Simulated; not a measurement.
**Quick settings and what they miss: Cd3Ga (P6_3/mmc, 8 atoms in the cell)**

Self-consistent single point.

```
CELL_PARAMETERS angstrom
      6.16512     0.00000     0.00000
     -3.08256     5.33915     0.00000
      0.00000     0.00000     4.87808
ATOMIC_POSITIONS crystal
  Cd 0.33624 0.16812 0.75000
  Cd 0.66376 0.83188 0.25000
  Cd 0.16812 0.33624 0.25000
  Cd 0.83188 0.66376 0.75000
  Cd 0.83188 0.16812 0.75000
  Cd 0.16812 0.83188 0.25000
  Ga 0.66667 0.33333 0.25000
  Ga 0.33333 0.66667 0.75000
```

Method of the run: PBEsol, PAW files made with PBE (plane waves).

Base settings: basis.ecutwfc = 30.9 Ry; kpoints.mp_grid.grid = 6 6 7; hamiltonian.xc = pbesol; hamiltonian.pseudopotentials = {kind: paw} (the program's default PAW files); scf.occupations.method = gaussian; scf.occupations.width = 0.01 Ry.

Tight run (finer mesh or higher cutoff; not a proven limit): basis.ecutwfc: 30.9 Ry → 43.4 Ry; kpoints.mp_grid.grid: 6 6 7 → 9 9 10; scf.convergence.dr2_threshold: default (1e-07 eV) → 1e-09 eV. It gave Fermi level (on the code's own zero) 14.19 eV; pressure 1.53 GPa.

Quick runs, as changes from the base:
- A: the base itself
- B: basis.ecutwfc: 30.9 Ry → 18.4 Ry; kpoints.mp_grid.grid: 6 6 7 → 3 3 3; scf.convergence.dr2_threshold: default (1e-07 eV) → 0.001 eV
- C: basis.ecutwfc: 30.9 Ry → 24.6 Ry; kpoints.mp_grid.grid: 6 6 7 → 6 6 6; scf.convergence.dr2_threshold: default (1e-07 eV) → 0.0001 eV
- D: basis.ecutwfc: 30.9 Ry → 18.4 Ry; kpoints.mp_grid.grid: 6 6 7 → 1 1 1; scf.occupations.method: gaussian → methfessel_paxton; scf.occupations.width: 0.01 Ry → 0.0147 Ry
- E: basis.ecutwfc: 30.9 Ry → 18.4 Ry; kpoints.mp_grid.grid: 6 6 7 → 6 6 6; scf.occupations.method: gaussian → fermi_dirac; scf.occupations.width: 0.01 Ry → 0.0367 Ry

Energies are extrapolated to zero smearing width, which holds to low order in the width alone.

The count of work is k-points × plane waves × bands × iterations; it is no time. 

Pressures in the table are the program's without its Pulay estimate, at a fixed set of plane waves; the tight run's value above holds the estimate.

The starting cell comes from a database of computed structures (which also holds hypothetical and non-ambient phases and stackings), without a prior relaxation at this level. Its lattice was rescaled by a random factor within 2.5 % of one.

| run | energy less tight (meV/atom) | pressure less tight (GPa) | largest miss in a force vector (eV/Å) | count of work / tight |
|---|---|---|---|---|
| A | -1.1 | 0.04 | 0.006 | 0.19 |
| B | 922.4 | -55.19 | 0.137 | 0.012 |
| C | 0.1 | -0.82 | 0.006 | 0.11 |
| D | 843.7 | -60.47 | 0.061 | 0.0027 |
| E | 896.3 | -54.37 | 0.012 | 0.098 |

Among the runs at the tight run's level, the energy misses run from 0.1 to 922.4 meV/atom.

Left out of this page: 1 run of the series unsound by tests on forces, stress, charge or solver warnings.

Keys are those of the program.
